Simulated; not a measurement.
Model: C(100) 2x1 dimer surface, 2 rows of 3 dimers, 6 layers, bottom layer H-capped and fixed, every top atom capped by H; cell 10.1 x 7.5 Å; H removed to leave two bare dimers; about 4 Å thick over the host's atoms, 24 atoms held. Level of theory: PBE-D3(BJ) (plane waves to 420 eV, PAW). Sampling: 1x2x1 k points. The slab states were run without spin polarisation. Results hold for this slab, coverage and mesh. No zero-point or entropy terms are included. Each state was relaxed from one prepared geometry.

One HF a cell is brought to C(100)-2x1:H with two bare dimers. Relaxed result near the molecule:

```
atom   x (Å)  y (Å)  z (Å)
-----  -----  -----  -----
H(30)  3.137  3.147  7.379
C(48)  6.217  0.621  6.245
C(50)  5.737  1.888  5.562
C(62)  6.194  3.150  6.296
C(63)  7.604  3.151  6.204
C(64)  5.736  4.416  5.558
C(76)  6.093  5.660  6.382
H(91)  5.669  5.656  7.392
F(a0)  5.088  3.396  8.793
H(a1)  5.585  3.226  7.971
```

Question: What is the adsorption energy against the free HF and the slab before, and how much of it is dispersion?

Answer: -0.46 eV (negative: bound); the D3 term gives -0.12 eV of it. Its closest contacts to the rest of the cell: H(a1)...C(62) 1.78 Å, F(a0)...H(30) 2.42 Å, H(a1)...H(91) 2.50 Å.
